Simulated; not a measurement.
Consider Cs2SnI6 (space group Fm-3m, No. 225; a = 12.033 Å). Axes: x, y, z lie along the cube axes.

Calculations: PBE, PAW, 420 eV (no spin-orbit coupling).

For the base:

```
Item                                    Value
-----------------------------  --------------
Band gap                              0.25 eV
Shortest interatomic distance         2.911 Å
Electron mass                  0.25 mₑ (at Γ)
```

Perturbation: compressive biaxial strain of 1.64 % in the plane normal to [001], as in epitaxy on a mismatched substrate; the out-of-plane cell vector and the atoms relax.

### Question
Predict the new band gap, out-of-plane strain, shortest interatomic distance and electron mass.

### Answer
The band gap shrinks by 0.12 eV to 0.13 eV; the out-of-plane strain amounts to +1.82 %; the shortest interatomic distance shrinks by 0.007 Å, from 2.911 Å to 2.904 Å; the electron mass goes from 0.25 mₑ (at Γ) to 0.23 mₑ (at Γ).

With I present, leaving out spin-orbit coupling can change the band edges. Masses are band curvatures over ±0.01 Å⁻¹ around the edge. Whether these cells are dynamically stable was not tested. A zero or small gap of Cs2SnI6 can be the functional's error rather than a property of the material.
